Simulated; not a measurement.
**ZnSe/HgS zinc blende (001) superlattice Hg5Zn7S6Se6 on ZnSe, with like interfaces (HgS held in this type, which need not be the stable form)**

A (001) superlattice of 6 double layers of ZnSe and 6 of HgS (both in the zinc blende type), in-plane lattice that of ZnSe; the first cation plane of HgS is replaced by that of ZnSe, so both interfaces are alike; the cell holds Zn7Se6S6Hg5 (HgS held in this type, which need not be the stable form). Offsets are the edge of HgS less that of ZnSe.

Levels used, each named beside its values: PBE (plane waves to 420 eV, PAW); HSE06 (plane waves to 420 eV, PAW); HSE06 with spin-orbit coupling (plane waves to 420 eV, PAW). Geometries and values that name no level are of the first. Values not marked SOC have no spin–orbit coupling. Its k-point mesh 8×8×1, Fermi–Dirac width 0.01 eV. HSE06 ran on meshes of its own (4×4×1, 5×5×4, 5×5×3); its edges and gaps are taken over the mesh and over extra points off it, mostly where PBE has its edges.

- period = 35.63 Å
- in-plane lattice vector = 4.054 Å
- strain of bulk HgS held on this lattice, in plane and along the normal = -4.32 %, then +6.12 %
- PBE gap of the superlattice over the mesh and listed points off it = 0.14 eV
- HSE06 gap of the superlattice over the mesh and listed points off it = 0.91 eV
- HSE06+SOC gap of the superlattice over the mesh and listed points off it = 0.88 eV
- valence offset with the HSE06 line-up = +0.23 eV
- conduction offset with the HSE06 line-up = -1.80 eV

```yaml
crystal:
  lattice:
    - [4.05397, 0.00000, 0.00000]
    - [0.00000, 4.05397, 0.00000]
    - [0.00000, 0.00000, 35.62514]
  atoms:
    - { symbol: Zn, position: [0.00000, 0.00000, 0.99995] }
    - { symbol: Se, position: [0.50000, 0.00000, 0.04016] }
    - { symbol: Zn, position: [0.50000, 0.50000, 0.08028] }
    - { symbol: Se, position: [0.00000, 0.50000, 0.12052] }
    - { symbol: Zn, position: [0.00000, 0.00000, 0.16072] }
    - { symbol: Se, position: [0.50000, 0.00000, 0.20094] }
    - { symbol: Zn, position: [0.50000, 0.50000, 0.24116] }
    - { symbol: Se, position: [0.00000, 0.50000, 0.28138] }
    - { symbol: Zn, position: [0.00000, 0.00000, 0.32160] }
    - { symbol: Se, position: [0.50000, 0.00000, 0.36181] }
    - { symbol: Zn, position: [0.50000, 0.50000, 0.40204] }
    - { symbol: Se, position: [0.00000, 0.50000, 0.44216] }
    - { symbol: Zn, position: [0.00000, 0.00000, 0.48237] }
    - { symbol: S, position: [0.50000, 0.00000, 0.51776] }
    - { symbol: Hg, position: [0.50000, 0.50000, 0.56274] }
    - { symbol: S, position: [0.00000, 0.50000, 0.60732] }
    - { symbol: Hg, position: [0.00000, 0.00000, 0.65195] }
    - { symbol: S, position: [0.50000, 0.00000, 0.69655] }
    - { symbol: Hg, position: [0.50000, 0.50000, 0.74116] }
    - { symbol: S, position: [0.00000, 0.50000, 0.78578] }
    - { symbol: Hg, position: [0.00000, 0.00000, 0.83038] }
    - { symbol: S, position: [0.50000, 0.00000, 0.87501] }
    - { symbol: Hg, position: [0.50000, 0.50000, 0.91958] }
    - { symbol: S, position: [0.00000, 0.50000, 0.96456] }
```
